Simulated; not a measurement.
A structure of Ir 3C slid on a slip plane off equilibrium:

```xyz
9
Lattice="2.7371 0.0000 0.0000 -1.3686 2.3704 0.0000 1.0948 0.0000 20.1135" Properties=species:S:1:pos:R:3 pbc="T T T"
Ir     0.0000     0.0000     0.0000
Ir     0.0000     1.5803     2.2348
Ir     0.0000     3.1605     4.4697
Ir     0.0000     0.0000     6.7045
Ir     0.0000     1.5803     8.9393
Ir     0.0000     3.1605    11.1742
Ir     0.0000     0.0000    13.4090
Ir     0.0000     1.5803    15.6439
Ir     0.0000     3.1605    17.8787
```

Computed with PBE (plane waves to 420 eV, PAW). Spin–orbit coupling is left out. Its k-point mesh 21×21×3, Fermi–Dirac width 0.05 eV.

Task: What forces act on the atoms (eV/Å, in the order given)?

Result: 
```json
[
 {"atom": "Ir1", "Fx": "-0.284", "Fy": "-0.967", "Fz": "2.775"},
 {"atom": "Ir2", "Fx": "-0.084", "Fy": "-0.048", "Fz": "0.035"},
 {"atom": "Ir3", "Fx": "-0.034", "Fy": "-0.096", "Fz": "-0.014"},
 {"atom": "Ir4", "Fx": "0.010", "Fy": "0.027", "Fz": "-0.013"},
 {"atom": "Ir5", "Fx": "0.000", "Fy": "0.000", "Fz": "0.000"},
 {"atom": "Ir6", "Fx": "-0.010", "Fy": "-0.027", "Fz": "0.013"},
 {"atom": "Ir7", "Fx": "0.034", "Fy": "0.096", "Fz": "0.014"},
 {"atom": "Ir8", "Fx": "0.084", "Fy": "0.048", "Fz": "-0.035"},
 {"atom": "Ir9", "Fx": "0.284", "Fy": "0.967", "Fz": "-2.775"}
]
```
